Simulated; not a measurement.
Consider this model of molten Si24O49Sr. The frame is taken from the liquid, at a set temperature of 3500 K (mean kinetic temperature of the stretch 3793 K), run with the CHGNet potential and a short-range wall. O atoms were pushed apart under 1.9 Å during the dynamics, to hinder bonds among them. The volume is set by the preparation, not predicted. It is a model cell: composition and starting density were chosen by hand, and all elements were melted together. Levels lie close to the Fermi energy in this frame, and no moments were tried. The stretch lasted under a few ps.

```
SrO49Si24
1.0
   10.39037     0.00000     0.00000
    0.00000    10.39037     0.00000
    0.00000     0.00000    10.39037
Si O Sr
24 49 1
Direct
  0.38767   0.82057   0.90752
  0.64027   0.80674   0.84787
  0.91792   0.72119   0.89064
  0.00944   0.05813   0.67385
  0.82839   0.56931   0.59029
  0.24618   0.71049   0.69609
  0.52635   0.68197   0.58155
  0.00026   0.84244   0.66876
  0.70797   0.40715   0.32438
  0.14197   0.55336   0.24581
  0.96808   0.30713   0.63189
  0.31392   0.11188   0.57796
  0.10723   0.50475   0.81496
  0.34604   0.22082   0.09709
  0.82530   0.18958   0.22966
  0.50795   0.22522   0.32380
  0.61060   0.67531   0.29944
  0.39631   0.72743   0.14281
  0.28104   0.45576   0.03416
  0.70273   0.13079   0.95192
  0.90405   0.72064   0.36286
  0.38039   0.15036   0.84692
  0.24745   0.30810   0.34492
  0.90491   0.98152   0.34976
  0.75140   0.12551   0.09564
  0.65326   0.79391   0.68915
  0.40940   0.36587   0.05618
  0.99423   0.63625   0.27939
  0.77289   0.07390   0.36821
  0.48071   0.14800   0.44740
  0.46281   0.15518   0.16702
  0.96465   0.87273   0.29723
  0.02489   0.20753   0.77694
  0.38988   0.86859   0.05536
  0.30968   0.12189   0.99554
  0.90880   0.45211   0.66789
  0.92477   0.71131   0.74409
  0.12422   0.77662   0.62700
  0.37075   0.71577   0.60185
  0.54929   0.71468   0.19304
  0.23763   0.19237   0.46750
  0.19706   0.55500   0.70255
  0.51303   0.73416   0.91506
  0.16047   0.02245   0.62562
  0.66464   0.26251   0.32250
  0.67662   0.95250   0.91740
  0.35117   0.20386   0.69841
  0.19904   0.41436   0.89460
  0.43181   0.00250   0.56661
  0.95269   0.94287   0.56713
  0.63697   0.56492   0.63477
  0.83028   0.70032   0.50456
  0.56547   0.17369   0.88016
  0.96280   0.84387   0.96103
  0.40805   0.94317   0.79332
  0.14411   0.47011   0.10015
  0.80108   0.47085   0.45269
  0.81929   0.33900   0.22849
  0.97103   0.12377   0.24512
  0.36528   0.60483   0.03479
  0.55419   0.71993   0.42718
  0.59503   0.51567   0.30757
  0.83937   0.15969   0.88528
  0.00480   0.58486   0.89917
  0.14696   0.42697   0.36759
  0.21461   0.25517   0.19179
  0.41182   0.34754   0.33340
  0.26098   0.75862   0.83929
  0.27662   0.66186   0.24287
  0.74663   0.69925   0.93906
  0.92169   0.16482   0.55368
  0.76907   0.72755   0.29622
  0.99279   0.94212   0.79390
  0.01026   0.08834   0.97964
```

These are PBE, scalar-relativistic without spin-orbit coupling (plane waves to 420 eV, PAW) values and carry that method's errors. Sampling: the zone centre alone; Fermi-Dirac width 0.1 eV; no spin polarisation. One k-point is coarse where levels lie close to the Fermi energy, as here: forces can move by some tenths of an eV/Å on a denser mesh.

Question: What static pressure (without the ions' kinetic part) does the frame have on this sampling and cutoff?

Answer: 1.1 kbar

Question: Give the DFT forces beside those of the CHGNet potential, and the mean absolute difference of the components.

Answer: 
| atom | Fx | Fy | Fz | Fx CHGNet | Fy CHGNet | Fz CHGNet |
|---|---|---|---|---|---|---|
| Si1 | 0.22 | 3.61 | -3.33 | 0.11 | 3.64 | -3.12 |
| Si2 | 3.24 | 0.67 | 2.11 | 2.68 | 0.29 | 2.19 |
| Si3 | -4.82 | -0.84 | 6.78 | -4.52 | -1.49 | 5.60 |
| Si4 | 1.60 | 5.25 | -0.66 | 1.84 | 4.51 | -0.83 |
| Si5 | -5.69 | -2.56 | -1.02 | -5.79 | -2.17 | -1.48 |
| Si6 | -0.22 | -1.48 | -1.43 | -0.50 | -1.70 | -1.48 |
| Si7 | 5.17 | 1.40 | 1.64 | 5.02 | 0.91 | 1.20 |
| Si8 | -2.97 | -2.76 | 4.18 | -2.80 | -2.83 | 3.73 |
| Si9 | 3.78 | 4.07 | 2.58 | 3.83 | 4.05 | 2.69 |
| Si10 | -0.11 | 0.59 | 0.70 | -0.28 | 0.37 | 0.54 |
| Si11 | 1.23 | -3.82 | 1.45 | 0.47 | -3.48 | 0.98 |
| Si12 | -0.68 | -3.74 | -1.26 | -1.49 | -2.48 | -0.81 |
| Si13 | -1.76 | 0.02 | 0.24 | -1.42 | 0.54 | 0.96 |
| Si14 | 1.25 | 3.35 | 5.43 | 0.72 | 3.55 | 4.40 |
| Si15 | -1.88 | -4.93 | 0.43 | -1.56 | -4.70 | 0.56 |
| Si16 | -0.67 | -2.46 | -1.90 | -0.36 | -1.88 | -2.21 |
| Si17 | 13.43 | -6.93 | 13.99 | 12.72 | -5.95 | 12.20 |
| Si18 | -1.28 | -2.58 | -2.14 | -0.57 | -2.22 | -2.01 |
| Si19 | 2.52 | 3.98 | -3.06 | 2.69 | 3.56 | -2.80 |
| Si20 | -0.74 | -4.41 | -4.47 | -1.26 | -4.59 | -4.13 |
| Si21 | -2.14 | 1.31 | -0.83 | -2.08 | 2.16 | -0.36 |
| Si22 | 5.69 | -4.43 | -1.48 | 5.10 | -4.23 | -0.68 |
| Si23 | 1.94 | -2.51 | 1.11 | 2.02 | -2.53 | 0.78 |
| Si24 | -6.10 | 15.64 | 4.38 | -5.51 | 13.62 | 3.90 |
| O25 | 0.68 | 1.07 | 5.00 | 0.14 | 1.07 | 4.61 |
| O26 | -2.58 | -0.14 | 0.00 | -2.69 | -0.19 | 0.11 |
| O27 | -2.53 | -1.06 | -0.71 | -2.61 | -0.98 | -0.55 |
| O28 | 5.24 | -3.82 | -1.20 | 5.17 | -3.83 | -1.23 |
| O29 | 2.19 | -1.92 | -1.73 | 2.35 | -2.13 | -1.84 |
| O30 | -0.22 | -0.80 | 1.38 | 0.04 | -1.11 | 1.25 |
| O31 | 2.37 | 0.24 | 4.07 | 2.63 | 0.20 | 4.72 |
| O32 | 4.69 | -11.29 | -2.25 | 4.02 | -10.24 | -1.89 |
| O33 | 0.31 | 0.34 | -4.13 | 0.18 | 0.34 | -4.31 |
| O34 | -1.94 | -1.57 | 3.55 | -2.06 | -1.70 | 3.62 |
| O35 | -1.86 | -1.55 | -6.59 | -1.93 | -1.74 | -6.13 |
| O36 | -0.28 | 1.12 | 0.42 | 0.57 | 0.37 | 0.46 |
| O37 | -0.41 | 1.71 | -8.21 | -0.67 | 1.81 | -8.17 |
| O38 | 3.27 | -1.83 | -1.85 | 3.36 | -1.58 | -1.64 |
| O39 | 1.66 | -1.06 | 0.14 | 1.73 | -0.84 | 0.25 |
| O40 | -12.07 | 6.97 | -16.90 | -11.27 | 6.26 | -15.34 |
| O41 | -0.99 | 3.08 | -2.97 | -0.81 | 2.85 | -2.83 |
| O42 | 0.59 | 1.55 | -1.04 | 0.42 | 1.40 | -1.04 |
| O43 | 1.29 | -0.32 | -2.10 | 1.93 | -0.15 | -2.45 |
| O44 | 2.09 | 2.45 | 0.14 | 2.54 | 2.50 | 0.19 |
| O45 | -5.84 | -2.25 | 1.43 | -5.33 | -2.25 | 1.20 |
| O46 | -0.39 | -0.22 | -0.50 | -0.39 | -0.16 | -0.45 |
| O47 | 0.08 | 1.09 | 4.10 | -0.25 | 0.64 | 2.92 |
| O48 | 2.60 | -1.35 | 1.61 | 2.12 | -1.19 | 0.97 |
| O49 | -1.74 | 0.09 | -0.11 | -1.26 | -0.55 | 0.04 |
| O50 | -2.58 | -0.14 | -3.70 | -2.79 | -0.52 | -2.56 |
| O51 | -0.29 | 0.41 | -1.51 | -0.05 | 0.86 | -1.41 |
| O52 | 3.78 | 1.14 | 0.91 | 4.00 | 0.91 | 1.62 |
| O53 | -3.44 | 0.84 | 0.16 | -2.52 | 0.97 | 0.56 |
| O54 | 0.89 | -0.83 | 3.24 | 0.80 | -0.44 | 3.41 |
| O55 | -0.84 | 1.81 | 3.17 | -0.51 | 1.99 | 2.88 |
| O56 | -1.59 | 2.52 | 4.93 | -1.60 | 2.53 | 5.23 |
| O57 | -0.58 | -1.08 | -1.14 | -0.64 | -1.60 | -1.47 |
| O58 | 3.20 | 5.02 | -1.59 | 2.31 | 5.26 | -1.16 |
| O59 | -0.71 | -1.49 | 0.40 | -0.79 | -1.33 | 0.33 |
| O60 | -1.26 | -1.23 | 0.46 | -1.26 | -1.30 | 0.30 |
| O61 | -2.36 | 1.20 | 5.37 | -2.52 | 1.28 | 5.62 |
| O62 | 1.78 | -1.26 | -0.95 | 1.81 | -1.52 | -1.10 |
| O63 | -2.80 | 0.97 | -0.57 | -2.51 | 1.21 | -1.16 |
| O64 | 1.24 | -1.55 | 1.03 | 1.12 | -1.37 | 1.00 |
| O65 | 0.48 | 2.58 | -1.81 | 0.39 | 2.73 | -1.85 |
| O66 | 1.67 | -0.81 | 0.39 | 1.93 | -0.71 | 0.70 |
| O67 | -3.16 | 1.02 | -0.07 | -3.17 | 0.90 | -0.07 |
| O68 | -0.62 | -0.56 | 1.23 | -0.55 | -0.44 | 1.42 |
| O69 | -1.38 | -0.11 | 0.79 | -1.41 | -0.08 | 0.90 |
| O70 | 2.33 | 1.20 | -2.83 | 2.48 | 1.29 | -2.76 |
| O71 | 1.48 | 2.45 | 2.67 | 1.43 | 2.48 | 2.93 |
| O72 | -3.64 | -0.44 | -2.33 | -4.39 | -0.80 | -2.82 |
| O73 | 0.75 | 2.57 | -4.27 | 0.66 | 2.96 | -4.08 |
| Sr74 | 0.44 | -1.21 | 1.00 | 0.79 | -1.01 | 1.23 |
(forces in eV/Å)
Mean absolute difference 0.315 eV/Å against an r.m.s. DFT component of 3.46 eV/Å.
